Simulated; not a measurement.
TiAl, alloy series

Take TiAl (space group P4/mmm, No. 123; a = 2.797 Å, c = 4.032 Å) as the base.

The other end (x = 1) is LuTi (space group P4/mmm, No. 123; a hypothetical phase, not in the database extracts checked): 21.34 Å³/atom, gap zero; this end may not be an ambient phase.

Lu replaces a fraction x of Al; each row is one arrangement (x, atoms in the cell, starting space group or random), fully relaxed.

Calculations: PBEsol (PAW; 420 eV plane waves; no SOC).

Notes on the quantities. mixing energy: to 0.01 eV only: unlike meshes or grids; against an end that may be hypothetical; deviation of the volume from the linear: Vegard-type) interpolation.

| variant | mixing energy | deviation of the volume from the linear |
|---|---|---|
| x(Lu) = 0.25, 8 atoms, P4/mmm | +0.04 eV/atom | -0.4 % |
| x(Lu) = 0.25, 8 atoms, Pmmm | +0.06 eV/atom | -0.6 % |
| x(Lu) = 0.333, 6 atoms, P4/mmm | +0.04 eV/atom | -0.4 % |
| x(Lu) = 0.5, 4 atoms, Cmmm | +0.13 eV/atom | -0.1 % |
| x(Lu) = 0.75, 8 atoms, Pmmm | +0.04 eV/atom | +0.3 % |
| x(Lu) = 0.75, 8 atoms, Cmmm | +0.01 eV/atom | +1.5 % |
| x(Lu) = 0.75, 8 atoms, I4/mmm | +0.07 eV/atom | +0.6 % |

Each cell is one ordered arrangement of few atoms, which overstates ordering effects compared with a random alloy. Stability against distortions was not tested. All final runs are without spin polarisation. An odd electron count without spin: TiAl, LuTi and LuTi3Al2. LuTi4Al3, LuTi, LuTi3Al2 and LuTi2Al have a high density of states at the Fermi level and may be magnetic at this level. Under x(Lu) = 0.75, 8 atoms, Cmmm the cell changed shape so far that it is another structure.
